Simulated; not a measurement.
A computed series for AlAs: response to strain

The parent structure is AlAs in the zinc blende structure (space group F-43m, No. 216; a = 5.6743 Å). Axes: x, y, z lie along the cube axes.

Strains are applied to the cell and any free atomic positions relax; under biaxial strain the out-of-plane vector relaxes too.

Computed with PBEsol, scalar-relativistic without spin-orbit coupling, earlier PAW set.

Notes on the quantities. energy relative to the base: free energy F.

```tsv
change	volume per atom	band gap	energy relative to the base	gap character	space group
base	22.84 Å³	1.34 eV	0 meV/atom	indirect, Γ → X	F-43m (No. 216)
biaxial strain −4.90 %, plane normal [001], relaxed out of plane	21.62 Å³	0.91 eV	+41 meV/atom	indirect, Γ → X	I-4m2 (No. 119)
biaxial strain −4.02 %, plane normal [001], relaxed out of plane	21.85 Å³	0.99 eV	+27 meV/atom	indirect, Γ → X	I-4m2 (No. 119)
biaxial strain +0.38 %, plane normal [001], relaxed out of plane	22.92 Å³	1.30 eV	+0.2 meV/atom	indirect, Γ → M	I-4m2 (No. 119)
biaxial strain +1.21 %, plane normal [001], relaxed out of plane	23.11 Å³	1.21 eV	+2.2 meV/atom	indirect, Γ → M	I-4m2 (No. 119)
biaxial strain +1.66 %, plane normal [001], relaxed out of plane	23.20 Å³	1.17 eV	+4.0 meV/atom	indirect, Γ → M	I-4m2 (No. 119)
biaxial strain −4.64 %, plane normal [111], relaxed out of plane	21.32 Å³	0.81 eV	+53 meV/atom	indirect, Γ → F	R3m (No. 160)
isotropic strain +2.38 %	24.51 Å³	1.38 eV	+24 meV/atom	direct at Γ	F-43m (No. 216)
tensor shear ε_xz = −3.35 %	22.81 Å³	0.83 eV	+17 meV/atom	indirect, Γ → X	Imm2 (No. 44)
tensor shear ε_xz = +0.79 %	22.84 Å³	1.26 eV	+0.9 meV/atom	indirect, Γ → X	Imm2 (No. 44)
```

No phonon test of stability was made. k-point labels follow each cell's own Brillouin zone.
